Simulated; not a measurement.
The parent structure is a 12-atom supercell of Ba in the bcc (W type) structure (space group Im-3m, No. 229; a = 5.0200 Å) at its relaxed geometry.

Computed with plane-wave PAW DFT at the PBE level (unnamed code 420 eV), scalar-relativistic without spin-orbit coupling.

For the base:

| Item | Result |
|---|---|
| Pressure | 0.0 GPa |

Perturbation: one Li atom is added in an open site, starting 2.65 Å from the nearest host atom, atoms relaxed at fixed cell, starting from a slightly rattled geometry.

### Question
Predict the new final site of the added atom and pressure.

### Answer
The final site of the added atom amounts to 8 Ba at 3.18–4.49 Å; the pressure goes from zero to 0.4 GPa.

In so small a cell the defect repeats every few ångströms: this is an ordered compound, not a dilute defect. The defect cell is not spin-polarised.
